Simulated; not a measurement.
Li₂O₂ (P6₃/mmc, No. 194)

Level of theory: PBE (PAW).

Settings: plane-wave cutoff 500 eV, scalar-relativistic PAW data made under PBE.

Cell (relaxed at this level):

```
CELL_PARAMETERS angstrom
      3.16057     0.00000     0.00000
     -1.58028     2.73713     0.00000
      0.00000     0.00000     7.69059
ATOMIC_POSITIONS crystal
  Li 0.00000 0.00000 0.00000
  Li 0.00000 0.00000 0.50000
  Li 0.33333 0.66667 0.25000
  Li 0.66667 0.33333 0.75000
  O  0.33333 0.66667 0.64971
  O  0.66667 0.33333 0.35029
  O  0.66667 0.33333 0.14971
  O  0.33333 0.66667 0.85029
```

* **equilibrium volume per atom**: 8.32 Å³/atom
* **lattice constant a**: 3.161 Å
* **c axis length**: 7.691 Å

Note: the relaxation could not lower the start's symmetry, so the cell can be a saddle point above a distorted one.

The computed numbers hold no vibrational or temperature effects.

Cost on a shared machine: around 60 core-seconds (rough).
